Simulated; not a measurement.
Base system: Gd in the hcp (Mg type) structure (space group P6_3/mmc, No. 194; ferromagnetic; relaxed with 0.1 eV smearing).

```xyz
2
Lattice="3.6554 0.0000 0.0000 -1.8277 3.1657 0.0000 0.0000 0.0000 5.8485" Properties=species:S:1:pos:R:3 pbc="T T T"
Gd     0.0000     2.1104     4.3864
Gd     1.8277     1.0552     1.4621
```

Cartesian axes are those of the cell as printed.

Calculations: PBE (PAW; 420 eV plane waves; spin-orbit coupling left out).

Strains are applied to the cell and any free atomic positions relax.

One change was made to it. Results:

The magnetic state is still ferromagnetic; the energy rises by 5.1 meV/atom.

Task: Which of these changes matches the shifts?
A. uniaxial strain ε_xx = −4.58 %
B. tensor shear ε_yz = +2.39 %
C. isotropic strain +0.34 %
D. uniaxial strain ε_xx = +0.91 %

Result: B, tensor shear ε_yz = +2.39 %. For comparison, the energy relative to the base in the other runs: isotropic strain +0.34 % gives +0.3 meV/atom; uniaxial strain ε_xx = +0.91 % gives +0.5 meV/atom; uniaxial strain ε_xx = −4.58 % gives +15 meV/atom.

Other magnetic orders, which the real material may have, were not ruled out. The state of the 4f shell was not checked for lower solutions. Whether these cells are dynamically stable was not tested.
